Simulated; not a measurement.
End structure of Co on a Ag site (surface) in a 3x3 cell of the 1x1 (111) surface of fcc Ag:

```
CELL_PARAMETERS angstrom
      8.80015     0.00000     0.00000
     -4.40007     7.62115     0.00000
      0.00000     0.00000    26.50000
ATOMIC_POSITIONS crystal
  Ag 0.11111 0.22222 0.36572
  Ag 0.11111 0.55556 0.36572
  Ag 0.11111 0.88889 0.36572
  Ag 0.44444 0.22222 0.36572
  Ag 0.44444 0.55556 0.36572
  Ag 0.44444 0.88889 0.36572
  Ag 0.77778 0.22222 0.36572
  Ag 0.77778 0.55556 0.36572
  Ag 0.77778 0.88889 0.36572
  Ag 0.22241 0.11093 0.45535
  Ag 0.22241 0.44481 0.45535
  Ag 0.22186 0.77760 0.45562
  Ag 0.55574 0.11148 0.45562
  Ag 0.55546 0.44440 0.45574
  Ag 0.55574 0.77760 0.45562
  Ag 0.88852 0.11093 0.45535
  Ag 0.88894 0.44440 0.45574
  Ag 0.88894 0.77787 0.45574
  Ag 0.00023 0.00047 0.54428
  Ag 0.00023 0.33310 0.54428
  Ag 0.00000 0.66667 0.54505
  Ag 0.33366 0.99968 0.54456
  Ag 0.33286 0.33310 0.54428
  Ag 0.33366 0.66732 0.54456
  Ag 0.66602 0.99968 0.54456
  Ag 0.66666 0.33333 0.54505
  Ag 0.66666 0.66667 0.54505
  Co 0.11111 0.22222 0.62424
  Ag 0.11118 0.54934 0.63425
  Ag 0.11118 0.89517 0.63425
  Ag 0.43816 0.22215 0.63425
  Ag 0.43816 0.54934 0.63425
  Ag 0.44444 0.88889 0.63414
  Ag 0.78399 0.22215 0.63425
  Ag 0.77778 0.55556 0.63436
  Ag 0.78399 0.89517 0.63425
```

Model: 36-atom slab, 7.1 Å thick at the start (thin: gaps and levels are the slab's own), 4x4x1 mesh, Fermi-Dirac 0.1 eV, dipole correction, 9 atoms held, the rest relaxed; start symmetry kept, larger cells not searched; spin-polarised, no spin-orbit, no U.

**Question.** Predict the work function of the top face from PBE.

**Answer.** 4.45 eV

**Question.** Give the formation energy against fcc Ag, hcp Co, ferromagnetic at the level PBE.

**Answer.** 1.75 eV

**Question.** Give the change of the step from the bottom to the top vacuum level, against the clean slab at the level PBE.

**Answer.** Practically zero (-0.002 eV, too small for its sign to mean anything)
